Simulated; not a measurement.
## SrHfO3/KTaO3 cubic perovskite (001) superlattice Hf5K4Sr4Ta3O24 on KTaO3, with like interfaces (SrHfO3 held in this type, which need not be the stable form; untilted and non-polar, as the cell's symmetry holds it, where a distortion can lie lower)

A (001) superlattice of 4 unit cells of SrHfO3 and 4 of KTaO3 (both in the cubic perovskite type), in-plane lattice that of KTaO3; the last plane of KTaO3 is replaced by that of SrHfO3, so both interfaces are alike; the cell holds Sr4O24Hf5K4Ta3 (SrHfO3 held in this type, which need not be the stable form; untilted and non-polar, as the cell's symmetry holds it, where a distortion can lie lower).

Method: PBE (plane waves to 420 eV, PAW). Scalar-relativistic, without spin–orbit coupling; the runs are not spin-polarised. Its k-point mesh 9×9×1, Fermi–Dirac width 0.05 eV.

| Quantity | Value |
|---|---|
| period | 33.33 Å |
| in-plane lattice vector | 4.025 Å |
| strain of bulk SrHfO3 held on this lattice, in plane and along the normal | -3.03 %, then +1.45 % |
| PBE gap of the superlattice by band count | none: with Hf in place of one Ta, the cell is one electron short of filled valence bands (an odd number of electrons), so that it is a hole-doped metal in this run without spin polarisation; this doesn't mean that either bulk compound lacks a gap |
| band offsets | not given, since the middle of a layer isn't like its bulk (the averaged potential bends, or planes rumple or pair) |

```yaml
crystal:
  lattice:
    - [4.02460, 0.00000, 0.00000]
    - [0.00000, 4.02460, 0.00000]
    - [0.00000, 0.00000, 33.33116]
  atoms:
    - { symbol: Sr, position: [0.00000, 0.00000, 0.05827] }
    - { symbol: O, position: [0.50000, 0.50000, 0.06538] }
    - { symbol: Hf, position: [0.50000, 0.50000, 0.12645] }
    - { symbol: O, position: [0.50000, 0.00000, 0.13244] }
    - { symbol: O, position: [0.00000, 0.50000, 0.13244] }
    - { symbol: Sr, position: [0.00000, 0.00000, 0.18919] }
    - { symbol: O, position: [0.50000, 0.50000, 0.19218] }
    - { symbol: Hf, position: [0.50000, 0.50000, 0.25495] }
    - { symbol: O, position: [0.50000, 0.00000, 0.25495] }
    - { symbol: O, position: [0.00000, 0.50000, 0.25495] }
    - { symbol: Sr, position: [0.00000, 0.00000, 0.32070] }
    - { symbol: O, position: [0.50000, 0.50000, 0.31772] }
    - { symbol: Hf, position: [0.50000, 0.50000, 0.38344] }
    - { symbol: O, position: [0.50000, 0.00000, 0.37745] }
    - { symbol: O, position: [0.00000, 0.50000, 0.37745] }
    - { symbol: Sr, position: [0.00000, 0.00000, 0.45162] }
    - { symbol: O, position: [0.50000, 0.50000, 0.44451] }
    - { symbol: Hf, position: [0.50000, 0.50000, 0.51177] }
    - { symbol: O, position: [0.50000, 0.00000, 0.50349] }
    - { symbol: O, position: [0.00000, 0.50000, 0.50349] }
    - { symbol: K, position: [0.00000, 0.00000, 0.57326] }
    - { symbol: O, position: [0.50000, 0.50000, 0.57418] }
    - { symbol: Ta, position: [0.50000, 0.50000, 0.63378] }
    - { symbol: O, position: [0.50000, 0.00000, 0.63418] }
    - { symbol: O, position: [0.00000, 0.50000, 0.63418] }
    - { symbol: K, position: [0.00000, 0.00000, 0.69454] }
    - { symbol: O, position: [0.50000, 0.50000, 0.69468] }
    - { symbol: Ta, position: [0.50000, 0.50000, 0.75495] }
    - { symbol: O, position: [0.50000, 0.00000, 0.75495] }
    - { symbol: O, position: [0.00000, 0.50000, 0.75495] }
    - { symbol: K, position: [0.00000, 0.00000, 0.81536] }
    - { symbol: O, position: [0.50000, 0.50000, 0.81521] }
    - { symbol: Ta, position: [0.50000, 0.50000, 0.87611] }
    - { symbol: O, position: [0.50000, 0.00000, 0.87571] }
    - { symbol: O, position: [0.00000, 0.50000, 0.87571] }
    - { symbol: K, position: [0.00000, 0.00000, 0.93664] }
    - { symbol: O, position: [0.50000, 0.50000, 0.93571] }
    - { symbol: Hf, position: [0.50000, 0.50000, 0.99812] }
    - { symbol: O, position: [0.50000, 0.00000, 0.00640] }
    - { symbol: O, position: [0.00000, 0.50000, 0.00640] }
```
